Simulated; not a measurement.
## BeS, element substitutions

Base system: BeS in the zinc blende structure (space group F-43m, No. 216; a = 4.876 Å).

Each row replaces one element on all its sites; cell and atoms are relaxed.

Level of theory: PBE, PAW, cutoff 420 eV, without spin-orbit coupling.

| change | density | shortest interatomic distance |
|---|---|---|
| base | 2.35 g/cm³ | 2.111 Å |
| S → Te | 4.99 g/cm³ | 2.452 Å |
| Be → Ca | 1.91 g/cm³ | 2.729 Å |
| S → P | 2.18 g/cm³ | 2.145 Å |

No phonon test of stability was made. As relaxed here, CaS and BeP are hypothetical phases, not in the database extracts checked. The final runs are not spin-polarised. An odd electron count without spin: BeP.
